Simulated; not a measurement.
F on the 1x1 (100) surface of rock-salt MgO (cut with top plane Mg + O), one in a 2x2 cell, energies for each (36.2 Å²). Energies are against ½ F2(g), without zero-point or thermal terms; each row is named by its start.

All values below come from PBE (plane waves to 420 eV, PAW).

**Question.** Which site binds most strongly?
(A) hollow Mg-Mg-O-O
(B) top Mg
(C) bridge Mg-O (span 2.1 Å)

**Answer.** C, bridge Mg-O (span 2.1 Å). Adsorption energies: bridge Mg-O (span 2.1 Å) -1.02 eV; hollow Mg-Mg-O-O -0.99 eV; top Mg -0.87 eV.
